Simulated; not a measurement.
**Effect of Al on a Zr site (arrangement A) on ZrB2**

Take a 12-atom supercell of ZrB₂ (space group P6/mmm, No. 191; a = 3.168 Å, c = 3.550 Å) at its relaxed geometry as the base.

It is then changed as follows: a neutral Al on a Zr site (arrangement A), atoms relaxed at fixed cell, starting from a slightly rattled geometry.

All numbers come from r2SCAN, spin-orbit coupling left out. Γ-centred 11×11×11 mesh, Fermi–Dirac width 0.05 eV.

The largest displacement of a host atom from its site in the perfect cell is 0.02 Å and the mean distance from the defect site to its nearest host atoms decreases by 0.02 Å, from 2.55 Å to 2.53 Å.

Final structure:

```
CELL_PARAMETERS angstrom
      6.33540     0.00000     0.00000
     -3.16770     5.48662     0.00000
      3.16770     5.48662     3.55026
ATOMIC_POSITIONS crystal
  Al 0.00039 0.00121 0.99864
  Zr 0.00027 0.50128 0.99882
  Zr 0.50066 0.00155 0.99869
  Zr 0.50031 0.50121 0.99884
  B  0.66530 0.83100 0.49876
  B  0.66519 0.33655 0.49887
  B  0.16696 0.83462 0.49886
  B  0.17124 0.33671 0.49873
  B  0.83015 0.66625 0.49873
  B  0.83355 0.16777 0.49890
  B  0.33561 0.66584 0.49893
  B  0.33562 0.17174 0.49899
```

Cost of the whole job for the changed cell (relaxation, final SCF and bands): around 40 core-minutes (rough).

The cell is small, so the values are those of an ordered compound at a high defect concentration; dilute-limit values will differ. All final runs are without spin polarisation. The defect cell is not spin-polarised.
